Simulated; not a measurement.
## Amorphous carbon (C100)

It comes from a melt-quench run on a machine-learned potential (CHGNet), relaxed afterwards by DFT. The hot cell started wider than the set density and was brought back towards it in steps. It is the lowest in DFT energy of 2 quenches. It is a model cell: composition and starting density were chosen by hand, and all elements were melted together. The geometry includes D3(BJ) dispersion. It was annealed in between by ab initio MD, 161 steps of 1.0 fs from 2475 K.

Level of theory: PBE-D3(BJ), scalar-relativistic without spin-orbit coupling (plane waves to 420 eV, PAW). Geometry, pressure, stress and energy are those of the PBE run. Its sampling: a 2×2×2 Γ-centred mesh; Fermi-Dirac width 0.05 eV; no spin polarisation. The levels at the Fermi energy are partly filled. A closed spacing in one fast-quenched cell at PBE doesn't show the material to be a metal.

- Number of atoms in the cell: 100
- Density (volume relaxed, with D3(BJ)): 2.17 g/cm^3
- Volume per atom: 9.19 Å^3
- Pressure on a 2×2×2 Γ-centred mesh: -0.01 GPa
- Largest force and stress component on that mesh (the relaxation ran on one k-point at (1/4, 1/4, 1/4)): 0.25 eV/Å and 0.2 GPa
- Energy relative to graphite (lowest mix at this level among the phases computed, not always the ambient ones): 0.532 eV/atom
- Gap on a 2×2×2 Γ-centred mesh (PBE): within the smearing (under twice its width)

Cut-offs for bonds: C-C 1.78 Å.

```json
{
 "Mean coordination of C": "3.06 (94 with 3, 6 with 4)",
 "Mean C-C bond": "1.451 Å (spread 0.059 Å, 153 counted)",
 "Bond angle at C": "mean 118.3°, spread 11.1°"
}
```

Its density started from a set value of 3.24 g/cm³. The simulated quench (nominally 410 K/ps over its main leg) is rapid and tends to freeze in more defects than a deposited or slowly cooled glass has. One small periodic cell is one sample of the glass; other quenches scatter about these values. Volume and shape were free in the relaxation. On a 2×2×2 Γ-centred mesh force components of up to 0.25 eV/Å stay, since the relaxation ran on one k-point at (1/4, 1/4, 1/4).
